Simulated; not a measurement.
System: hcp Dy. Method: RPBE (PAW).

Input:

Input:
```yaml
crystal:
  lattice:
    - [1.8417161502, -3.1899459452, 0.0]
    - [1.8417161502, 3.1899459452, 0.0]
    - [0.0, 0.0, 5.9479971988]
  atoms:
    - { symbol: Dy, position: [0.3333333333, 0.6666666667, 0.25], spin: 5.0 }
    - { symbol: Dy, position: [0.6666666667, 0.3333333333, 0.75], spin: 5.0 }
basis:
  ecutwfc: 520
  ecutrho_ratio: 4
  xc_grid: 2
kpoints:
  mp_grid: { grid: [18, 18, 10] }
hamiltonian:
  xc: rpbe
  dispersion: none
  pseudopotentials: { kind: paw }
scf:
  occupations: { method: fermi_dirac, width: 0.05 }
output:
  forces: true
  stress: true
  eigenvalues: true
magnetization:
  spin_polarized: true
relax:
  f_tol: 0.004
  escape_saddle: false
  max_steps: 80
  cell: { stress_tol: 0.02, fix: [volume] }
```

From the output:

```
Relaxation: its limit of steps is 80 (relax.max_steps)
Crystal: 2 atoms, lattice volume = 69.889 Å³
Basis set: ecut = 520 eV, 1835 PW (Γ), exchange–correlation on 60×60×90 points (8 copies of the dense FFT grid, shifted against one another)
Bands: 30, of which v1, the nominal top of the filled ones, is band 20 counted from 1 (19 counted from 0)
Symmetry: 24 space group operations
Space group: P63/mmc (ITA 194), of the structure as read, at distance tolerance 4.1e-5 Å
k-points: 222 of 3240
Initial density: superposition of atomic densities (chi_scale 0.1, normalization cell)
Functional: x = rpbe, c = pbe(β = 0.06672455060314922)
spin=Collinear: Kerker preconditioning applied to the charge; magnetization (m = ρ↑ − ρ↓) channel mixes plain (no charge-response kernel on spin).
SCF 1 converged in 30 iterations: F = -21233.264457 eV  dr2 = 5.86e-8
Crystal: 2 atoms, lattice volume = 69.889 Å³
Initial density: handed on by an earlier stage of this run
spin=Collinear: Kerker preconditioning applied to the charge; magnetization (m = ρ↑ − ρ↓) channel mixes plain (no charge-response kernel on spin).
SCF 2 converged in 7 iterations: F = -21233.264544 eV  dr2 = 3.52e-8
Crystal: 2 atoms, lattice volume = 69.889 Å³
spin=Collinear: Kerker preconditioning applied to the charge; magnetization (m = ρ↑ − ρ↓) channel mixes plain (no charge-response kernel on spin).
SCF 3 converged in 10 iterations: F = -21233.264560 eV  dr2 = 2.56e-11
Crystal: 2 atoms, lattice volume = 69.889 Å³
spin=Collinear: Kerker preconditioning applied to the charge; magnetization (m = ρ↑ − ρ↓) channel mixes plain (no charge-response kernel on spin).
SCF 4 converged in 7 iterations: F = -21233.264560 eV  dr2 = 2.44e-12
SCF converged after 7 iterations
Magnetization: 9.7901 μB (24.8950 up, 15.1050 down)
Free energy (F): -21233.264560 eV
Internal energy: -21233.136325 eV  (E = F + TS)
E sigma→0 (E₀):  -21233.200443 eV
Fermi energy:    11.159302 eV
--- Forces (eV/Å), atoms counted from 1 ---
  atom   1  Dy    -0.00000000     0.00000000     0.00000000
  atom   2  Dy     0.00000000    -0.00000000     0.00000000
--- Stress (GPa, compression-positive) ---
        1.598643      -0.000000       0.000000
       -0.000000       1.598643       0.000000
        0.000000       0.000000       1.598862
  P = ⅓ Tr σ = 1.5987 GPa (15.987 kbar)
```

The cell is one volume of an energy–volume scan, off the minimum.

The PAW data were made under PBE.

The run is spin-polarised with parallel starting moments, which need not be the measured order.

Note: the cell is over a tenth larger than the published one: the level's own overestimate first of all, though another phase or state, or a fault of the published cell, is possible. Note: the 4f shell is treated without U or exact exchange, so its levels and filling can be wrong.
